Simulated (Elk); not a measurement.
## Worked example: self-consistent single point of Al (Fm-3m, 1 atom in the cell) in Elk

Level of theory: PBE, all-electron FP-LAPW, Elk's shipped species files, APW+lo basis with extra local orbitals in Elk 10.2.4.

Input:

```
tasks
  0

xctype
  20

rgkmax
  7.5

gmaxvr
  16.0

nxlo
  2

lorbcnd
  .true.

lmaxi
  2

stype
  0

swidth
  0.00183747

maxscl
  100

scale
  5.510309429

avec
    0.0000000000    0.7071067812    0.7071067812
    0.7071067812    0.0000000000    0.7071067812
    0.7071067812    0.7071067812    0.0000000000

sppath
  './'

atoms
  1
  'Al.in'
  1
  0.0000000000  0.0000000000  0.0000000000    0.0 0.0 0.0

ngridk
  11 11 11
```

The program printed (abridged):

```
│ Elk code version 10.2.4 │

All units are atomic (Hartree, Bohr, etc.)

│ Ground-state run starting from atomic densities │

Lattice vectors :
   0.000000000       3.896377164       3.896377164
   3.896377164       0.000000000       3.896377164
   3.896377164       3.896377164       0.000000000

Unit cell volume      :    118.3076870
Brillouin zone volume :    2.096653394

Muffin-tin inner radius fraction :   0.1000000000E-01

Nuclei treated as point charges

Species :    1 (Al)
 parameters loaded from : Al.in
 name : aluminium
 nuclear charge    :   -13.00000000
 electronic charge :    13.00000000
 atomic mass :    49184.33492
 muffin-tin radius :    2.200000000
 number of radial points in muffin-tin :    397
 atomic positions (lattice), magnetic fields (Cartesian) :
   1 :   0.00000000  0.00000000  0.00000000    0.00000000  0.00000000  0.00000000

Total number of atoms per unit cell :    1

Spin treatment :
 spin-unpolarised

Number of Bravais lattice symmetries :   48
Number of crystal symmetries         :   48
Crystal has inversion symmetry
Real symmetric eigensolver will be used

k-point grid :     11    11    11
k-point offset :    0.000000000       0.000000000       0.000000000
k-point set is reduced with full crystal symmetry group
Total number of k-points :       56

Muffin-tin radius times maximum |G+k| :    7.500000000
 using average radius
Maximum |G+k| for APW functions       :    3.409090909
Maximum (1/2)|G+k|²                   :    5.810950413
Maximum |G| for potential and density :    16.00000000
 potential will be trimmed for |G| > 2 gkmax
Constant for pseudocharge density :    9
Radial integration step length :    4

G-vector grid sizes :     30    30    30
Number of G-vectors :     8099

Maximum angular momentum used for
 APW functions                      :    8
 outer part of muffin-tin           :    6
 inner part of muffin-tin           :    2

Total nuclear charge    :   -13.00000000
Total core charge       :    4.000000000
Total valence charge    :    9.000000000
Total excess charge     :    0.000000000
Total electronic charge :    13.00000000

Effective Wigner radius, rₛ :    1.295170669

Number of empty states         :    4
Total number of valence states :    9
Total number of core states    :    4

Conduction state local-orbitals added automatically
Total number of local-orbitals :   68

Exchange-correlation functional :     20     0     0
 Perdew-Burke-Ernzerhof, Phys. Rev. Lett. 77, 3865 (1996)
 gradient requirement :    1
 generalised gradient approximation (GGA)

Smearing type :    0
 Gaussian
Smearing width :   0.1837470000E-02
Effective electronic temperature (K) :    580.2271348

Mixing type :    3
 Broyden mixing, J. Phys. A: Math. Gen. 17, L317 (1984)

Kohn-Sham potential initialised from atomic data

│ Self-consistent loop started │
│ Loop number : 1 │
 total energy                :     -243.159261399
│ Loop number : 2 │
 total energy                :     -243.157826237
RMS change in Kohn-Sham potential (target) :   0.7897558532     (  0.1000000000E-05)
Absolute change in total energy (target)   :   0.1435161858E-02 (  0.1000000000E-03)
│ Loop number : 3 │
 total energy                :     -243.037776332
RMS change in Kohn-Sham potential (target) :   0.4000166579     (  0.1000000000E-05)
Absolute change in total energy (target)   :   0.1204086951     (  0.1000000000E-03)
│ Loop number : 4 │
 total energy                :     -242.936483757
RMS change in Kohn-Sham potential (target) :   0.1390839490     (  0.1000000000E-05)
Absolute change in total energy (target)   :   0.1313947493     (  0.1000000000E-03)
│ Loop number : 5 │
 total energy                :     -242.887349120
RMS change in Kohn-Sham potential (target) :   0.3802539305E-01 (  0.1000000000E-05)
Absolute change in total energy (target)   :   0.8198332429E-01 (  0.1000000000E-03)
│ Loop number : 6 │
 total energy                :     -242.868354484
RMS change in Kohn-Sham potential (target) :   0.8688926294E-02 (  0.1000000000E-05)
Absolute change in total energy (target)   :   0.3949046661E-01 (  0.1000000000E-03)
│ Loop number : 7 │
 total energy                :     -242.860731239
RMS change in Kohn-Sham potential (target) :   0.1215664500E-02 (  0.1000000000E-05)
Absolute change in total energy (target)   :   0.1749586148E-01 (  0.1000000000E-03)
│ Loop number : 8 │
 total energy                :     -242.858575662
RMS change in Kohn-Sham potential (target) :   0.3559715986E-03 (  0.1000000000E-05)
Absolute change in total energy (target)   :   0.6529542763E-02 (  0.1000000000E-03)
│ Loop number : 9 │
 total energy                :     -242.857930338
RMS change in Kohn-Sham potential (target) :   0.1402044322E-04 (  0.1000000000E-05)
Absolute change in total energy (target)   :   0.2277709476E-02 (  0.1000000000E-03)
│ Loop number : 10 │
 total energy                :     -242.858000125
RMS change in Kohn-Sham potential (target) :   0.5923754139E-05 (  0.1000000000E-05)
Absolute change in total energy (target)   :   0.4996407237E-03 (  0.1000000000E-03)
│ Loop number : 11 │
 total energy                :     -242.858021125
RMS change in Kohn-Sham potential (target) :   0.2351201040E-05 (  0.1000000000E-05)
Absolute change in total energy (target)   :   0.1039102827E-03 (  0.1000000000E-03)
│ Loop number : 12 │
 total energy                :     -242.858005037
RMS change in Kohn-Sham potential (target) :   0.3669847679E-06 (  0.1000000000E-05)
Absolute change in total energy (target)   :   0.4206502149E-04 (  0.1000000000E-03)
Convergence targets achieved

│ Loop number : 13 │

Energies :
 Fermi                       :     0.252372465645
 sum of eigenvalues          :     -129.913803609
 electron kinetic            :      243.204550511
 core electron kinetic       :      180.905694006
 Coulomb                     :     -467.409031448
 Coulomb potential           :     -349.065336131
 nuclear-nuclear             :     -41.8547843430
 electron-nuclear            :     -502.043158079
 Hartree                     :      76.4889109741
 Madelung                    :     -292.876363383
 xc potential                :     -24.0530179888
 exchange                    :     -18.1499579054
 correlation                 :    -0.503563198662
 total energy                :     -242.858002042

Density of states at Fermi energy :    32.64536272
 (states/Hartree/unit cell)

Estimated indirect band gap :   0.9166070409E-02
 from k-point     45 to k-point     33
Estimated direct band gap   :   0.4640883808E-01
 at k-point     56

Charges :
 core                        :    4.000000000
 valence                     :    9.000000000
 interstitial                :    1.835801327
 muffin-tins (core leakage)
  species :    1 (Al)
   atom    1                 :    11.16419867     (  0.4680951791E-03)
 total in muffin-tins        :    11.16419867
 total calculated charge     :    12.99074452
 total charge                :    13.00000000
 error                       :   0.9255478922E-02

│ Self-consistent loop stopped │
```

The run converged in 13 iterations. The count includes the last loop, which Elk runs after its targets are met.

The starting cell comes from a database of computed structures (which also holds hypothetical and non-ambient phases and stackings), without a prior relaxation at this level. Its lattice was rescaled by a random factor within 2.5 % of one. Values depend on the basis (sphere radii, cutoffs, local orbitals), which need not be converged. The log's line on a gap gives a spacing of levels on this mesh, which the program prints for metals too. The density of states at the Fermi energy isn't converged either: the smearing is too narrow for this mesh, and the printed value is far above that of aluminium.
